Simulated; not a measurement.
A zone-centre phonon calculation of NbCl4 (C2/m, 10 atoms in the cell) with the program.

Computed with LDA (PW92), default PAW files made with PBE (plane waves).

```xyz
10
Lattice="5.9116 -3.4115 0.0000 5.9116 3.4115 0.0000 -5.4000 0.0000 6.0910" Properties=species:S:1:pos:R:3 pbc="T T T"
Cl     7.1187     0.0000     0.8702
Cl    -0.6954     0.0000     5.2208
Cl     4.5533    -1.7487     1.8391
Cl     1.8699    -1.7487     4.2518
Cl     1.8699     1.7487     4.2518
Cl     4.5533     1.7487     1.8391
Cl     1.5213     0.0000     1.1273
Cl     4.9019     0.0000     4.9637
Nb     5.9116    -1.8969     0.0000
Nb     5.9116     1.8969     0.0000
```

Reference input (self-consistent single point, DFT, r2SCAN, plane waves, default PAW files made with PBE): kpoints.mp_grid.grid = 3 3 3; kpoints.mp_grid.shift = 0.5 0.5 0.5; hamiltonian.xc = r2scan; hamiltonian.pseudopotentials = {kind: paw} (the program's default PAW files); scf.occupations.method = cold; scf.occupations.width = 0.1 eV. This run's input differs from it in these lines:

Input:
```diff
@@ -19,10 +19,10 @@
 hamiltonian:
-  xc: r2scan
+  xc: lda
   pseudopotentials: { kind: paw }
 scf:
-  occupations: { method: cold, width: 0.1 }
-output:
-  forces: true
-  eigenvalues: true
-  stress: true
+  occupations: { method: fixed }
+phonons:
+  method: dfpt
+  dielectric: true
+  rigid_motions: translations
```

The program printed (abridged):

```
SCF iter   1: F=—  HF=-17250.406819 eV  |F-HF|=—  |Δ(HF+E_count)|=         —  Δρ=8.08e-3  dr2=2.05e-1  ethr=1.77e-3  ⟨swp⟩=4.6  Hψ=2456  notcnv=0  defer=84
all-band conjugate gradients solve this SCF's bands
preconditioner: auto → Resta (q_TF=auto, 2.272 Å⁻¹)
SCF iter   2: F=—  HF=-17250.372638 eV  |F-HF|=—  |Δ(HF+E_count)|=   3.42e-2  Δρ=3.74e-3  dr2=2.26e-2  ethr=2.50e-4  ⟨swp⟩=2.6  Hψ=1146  notcnv=0  defer=112
   [... lines left out ...]
SCF iter   7: F=—  HF=-17250.368031 eV  |F-HF|=—  |Δ(HF+E_count)|=   3.71e-5  Δρ=4.10e-6  dr2=5.78e-8  ethr=1.43e-9  ⟨swp⟩=2.2  Hψ=1029  notcnv=0  defer=18
SCF iter   8: F=—  HF=-17250.368031 eV  |F-HF|=—  |Δ(HF+E_count)|=   1.63e-8  Δρ=1.20e-6  dr2=6.36e-9  ethr=7.05e-11  ⟨swp⟩=2.0  Hψ=1082  notcnv=0  defer=18
SCF iter   9: F=—  HF=-17250.368031 eV  |F-HF|=—  |Δ(HF+E_count)|=  6.77e-10  Δρ=3.61e-7  dr2=6.04e-10  ethr=7.76e-12  ⟨swp⟩=2.5  Hψ=1136  notcnv=0  defer=18
SCF iter  10: F=-17250.368031 eV  HF=-17250.368031 eV  |F-HF|=2.91e-11  |Δ(HF+E_count)|=  5.09e-11  Δρ=1.30e-7  dr2=8.16e-11  ethr=1.00e-12  ⟨swp⟩=16.1  Hψ=4169  notcnv=0
SCF 1 converged in 10 iterations: F = -17250.368031 eV  dr2 = 8.16e-11
DFPT response loops at q = (0, 0, 0) (fractional): preconditioner auto → Resta (q_TF=auto, 2.272 Å⁻¹)  ε∞=8.6 (no band partly filled) …
DFPT response loops at Γ: preconditioner auto → Resta (q_TF=auto, 2.272 Å⁻¹)  ε∞=8.6 (no band partly filled) …
── the response to a field inside a basis, on 4×4×4 k-points: an SCF that follows is theirs, and a resumed run solves both again ──
Crystal: 10 atoms, lattice volume = 245.679 Å³
   [... lines left out ...]
Free energy (F): -17250.368031 eV
Fermi energy:    4.418442 eV
   [... lines left out ...]
        -29.89      1             0.0000
         29.34      1             0.0000
         83.13      1             0.0467
   [... 24 lines left out ...]
  optical modes at Γ + LO–TO along q̂ = [0.0000, 0.0000, 1.0000]:
      ω (cm⁻¹)  modes    IR ((D/Å)²/amu)
        -29.89      1             0.0000
         29.34      1             0.0000
         83.44      1             0.0335
   [... 24 lines left out ...]
```

The run took 15 SCF iterations over two SCFs, 10 of them in the first.  The full log also holds: “WARN basis.ecutwfc = 420 eV, the default”.

Summary of the result:
- Free energy E − TS (on the zero of these files): -17250.3680 eV
- Top of the valence band (on the code's own zero): 4.42 eV
- Gap on the k-point mesh: 0.81 eV
- Zone-centre frequencies (cm⁻¹; negative means imaginary): -30, 0, 0, 0, 29, 83, 85, 97, 110, 114, 124, 127, 133, 136, 165, 179, 191, 226, 250, 262, 264, 295, 295, 303, 335, 362, 367, 372, 387, 396
- ε∞ at this k-point mesh, which may be far from converged in small-gap cells (xx, yy, zz): 3.69, 6.36, 3.86
- Born charges at this mesh (mean of the diagonal, e): Cl -1.07, Cl -1.07, Cl -0.96, Cl -0.96, Cl -0.96, Cl -0.96, Cl -0.51, Cl -0.51, Nb 3.50, Nb 3.50

The starting cell comes from a database of published, mostly measured structures (it also holds non-ambient and calculated ones), without a prior relaxation at this level. The atoms are thus not at rest (the reference r2SCAN run has forces up to 2.0 eV/Å on the same structure), so the frequencies are not those of a relaxed minimum, and the imaginary mode alone does not show that the relaxed crystal is unstable. The shifted mesh does not hold Γ, so a gap read on it misses any band edge there. The frequencies listed for the zone centre hold no LO-TO term.

Cost on one core of a shared machine: roughly 20 min.
